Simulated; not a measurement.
Worked example: self-consistent single point of FeIr (R3m, 2 atoms in the cell) in the unnamed code.

Level of theory: PBEsol, default PAW files made with PBE (plane waves; the unnamed code).

```yaml
crystal:
  lattice:
    - [1.35163, 0.78037, 4.22853]
    - [-1.35163, 0.78037, 4.22853]
    - [0.00000, -1.56073, 4.22853]
  atoms:
    - { symbol: Fe, position: [0.00394, 0.00394, 0.00394], spin: 4.0 }
    - { symbol: Ir, position: [0.50000, 0.50000, 0.50000], spin: 1.0 }
```
(The spins are starting values, not results.)

Reference input (self-consistent single point, DFT, PBEsol, plane waves, default PAW files made with PBE): basis.ecutwfc = 420 eV; kpoints.mp_grid.grid = 14 14 14; hamiltonian.xc = pbesol; hamiltonian.pseudopotentials = {kind: paw} (the program's default PAW files); magnetization.spin_polarized = true; scf.occupations.method = gaussian; scf.occupations.width = 0.1 eV. This run's input differs from it in these lines:

Unnamed-code input:
```diff
@@ -12,3 +12,3 @@
 kpoints:
-  mp_grid: { grid: [14, 14, 14] }
+  mp_grid: { grid: [23, 23, 23] }
 hamiltonian:
@@ -19,3 +19,3 @@
 scf:
-  occupations: { method: gaussian, width: 0.1 }
+  occupations: { method: gaussian, width: 0.01 }
 output:
```

Output (repeated stretches shortened):

```
SCF iter   1: F=—  HF=-16248.262382 eV  |F-HF|=—  |Δ(HF+E_count)|=         —  Δρ=1.32e-1 (↑1.32e-1 ↓6.97e-2)  dr2=1.48e0  dr2_m=2.30e0  M=2.583 μB ∫|m|=2.644 μB  β_m=0.30  ethr=3.10e-3  ⟨swp⟩=4.8  Hψ=201757  notcnv=0
Mixer restart at iter 1: flushing history
all-band conjugate gradients solve this SCF's bands
preconditioner: auto → none
   [... lines left out ...]
SCF iter  12: F=—  HF=-16247.813893 eV  |F-HF|=—  |Δ(HF+E_count)|=   1.63e-8  Δρ=3.68e-6 (↑1.74e-6 ↓3.68e-6)  dr2=9.02e-9  dr2_m=5.29e-10  M=2.592 μB ∫|m|=2.696 μB  β_m=0.77  ethr=1.27e-10  ⟨swp⟩=2.2  Hψ=70424  notcnv=0  defer=4323
SCF iter  13: F=-16247.813893 eV  HF=-16247.813893 eV  |F-HF|=9.37e-10  |Δ(HF+E_count)|=   5.29e-9  Δρ=7.83e-7 (↑7.83e-7 ↓5.19e-7)  dr2=1.01e-9  dr2_m=1.09e-11  M=2.592 μB ∫|m|=2.696 μB  ethr=2.73e-11  ⟨swp⟩=6.0  Hψ=186336  notcnv=0
SCF 1 converged in 13 iterations: F = -16247.813893 eV  dr2 = 1.01e-9
Magnetization: 2.5918 μB (17.7959 up, 15.2041 down)
Absolute magnetization: 2.6964 μB (∫|ρ↑−ρ↓|, with the PAW one-centre terms)
Spin contamination: 0.1073 ħ² per cell (⟨S²⟩ above its minimum at these occupations)
Per-site moments (μB) at R_I (Å): [(2.4763262215973034, 1.0674981514537016), (0.13447952768459298, 1.0674981514537016)]
Free energy (F): -16247.813893 eV
Internal energy: -16247.813768 eV  (E = F + TS)
E sigma→0 (E₀):  -16247.813830 eV
Entropy (-TS):   -0.000124 eV (-0.062 meV/atom)
Fermi energy:    21.157954 eV
--- Forces (eV/Å), atoms counted from 1 ---
  atom   1  Fe    -0.00000000    -0.00000002    -0.40601960
  atom   2  Ir     0.00000000     0.00000002     0.40601889
--- Stress (GPa, compression-positive) ---
      -13.216192       0.000000      -0.000000
        0.000000     -13.216192       0.000000
       -0.000000       0.000000      -7.330556
  P = ⅓ Tr σ = -11.2543 GPa (-112.543 kbar)
  The stress holds the Pulay correction. Without it, at fixed plane waves, as pw.x and ABINIT print it: P = -11.3263 GPa
```

The run converged in 13 iterations. Against the reference run the free energy goes up by 3.4 meV/atom, the pressure goes from -11.08 to -11.25 GPa, the largest force moves little (0.414 to 0.406 eV/Å) and the size of the net moment stays at 1.30 μB/atom.

The starting cell comes from a database of computed structures (which also holds hypothetical and non-ambient phases and stackings), without a prior relaxation at this level. Its lattice was rescaled by up to half a per cent. One atom was moved a little off its site on purpose. With one magnetic atom in the cell only a parallel order is possible. With a pressure of about -11 GPa the cell is away from its equilibrium volume at this level. The unnamed code's pressure includes its estimate of the finite-basis (Pulay) stress.

Cost on one core of a shared machine: roughly 4 min.
